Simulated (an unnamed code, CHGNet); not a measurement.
For antifluorite K₂Te, the machine-learned potential CHGNet 0.3.0 (trained on PBE and PBE+U data) gives:

| Item | Result |
|---|---|
| lattice parameter a | 8.263 Å |
| formation enthalpy | -1.152 eV/atom |

**Question.** What does HSE06 in the unnamed code (plane waves, PAW) give for the same quantities?

**Answer.** 
- lattice constant a: 8.194 Å (falls by 0.8 %)
- formation enthalpy: -1.148 eV/atom (moves by +0.004 eV/atom)

Changes are worked out from the printed values.

Unless a cell is named, each level is at its own relaxed cell (CHGNet 0.3.0 47.01, HSE06 45.84 Å³/atom).

Levels without +SOC leave out spin–orbit coupling, which shifts energies and cells of such heavy elements.

Caveats: the energies of CHGNet 0.3.0 hold corrections fitted to measured formation enthalpies (CHGNet 0.3.0); the relaxation could not lower the start's symmetry, so the cell can be a saddle point above a distorted one (CHGNet 0.3.0, HSE06). The unnamed code's density-functional and Hartree–Fock values are scalar-relativistic unless marked +SOC, with PAW data made under PBE.

The unnamed code is an electronic-structure program.
